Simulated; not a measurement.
The starting structures come from a database of crystals and need not be the phases stable at ambient conditions.

 Where the default PAW files enter, the runs use the earlier of the program's two default sets.

Crystal: Au₂S (Pn-3m, not sure to be the ambient phase, 6 atoms a cell, 24.4 Å³ an atom); both levels run on this one cell.

Complex bands along the normal of (001) by the program (plane waves, PAW, no spin-orbit coupling). r2SCAN gives a gap of 2.43 eV and a slowest mid-gap decay of 0.156 1/Å.

Problem. What does PBE give on the same cell, and what does that do to the current through 2 nm?

Solution. Gap 2.11 eV, κ = 0.141 1/Å. The mid-gap transmission through 2 nm changes by exp(2 × 20 × (0.156 − 0.141)) = a factor of 1.8 against r2SCAN.

The program is a code for electronic structure.
